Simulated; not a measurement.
**The (101) surface of beta Mo2N in its 1x1 cell (cut with top plane Mo, bottom plane Mo), outermost plane spacing 0.94 Å in the ideal cut**

Calculation: PBE (plane waves to 420 eV, PAW).

Slab: 18 atoms, Mo12N6, 10.4 Å thick at the start (thin: gaps and levels are the slab's own); k 10x8x1, smearing 0.1 eV, dipole-corrected; all atoms relaxed; held to the part of the start's symmetry that mesh and held atoms allow; no spin, no spin-orbit, no U.

The surface energy (mean of both faces) is 2.64 J/m^2 and the surface energy before relaxation comes out as 3.21 J/m². The work function of the top face comes out as 3.87 eV and the energy released by relaxation comes out as 1.38 eV. The cost is about 30 core-minutes (a rough figure).
